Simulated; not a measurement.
## A computed series for PtS: response to strain

Base system: PtS (space group P4_2/mmc, No. 131; a = 3.475 Å, c = 6.067 Å). Axes: x, y, z lie along a, b, c of the conventional cell.

Strains are applied to the cell and any free atomic positions relax.

Level of theory: plane-wave PAW DFT at the PBEsol level (unnamed code 420 eV), no SOC.

```
uniaxial strain ε_zz (%)  band gap (eV)
------------------------  -------------
0                                  0.52
0.6                                0.47
1.2                                   ?
1.8                                0.36
2.4                                0.31
3                                  0.26
```

Task: Fit E_g = E₀ + Dε (ε in %) to the rows shown and predict the withheld row.

Result: Least squares on the printed values gives E₀ = 0.52 eV, D = -87.4 meV per % of strain (largest residual 0.00 eV); this predicts 0.42 eV, and the run gives 0.42 eV, in agreement.

With Pt present, leaving out spin-orbit coupling can change the band edges. Stability against distortions was not tested. A zero or small gap of PtS under uniaxial strain ε_zz = +3.00 % can be the functional's error rather than a property of the material.
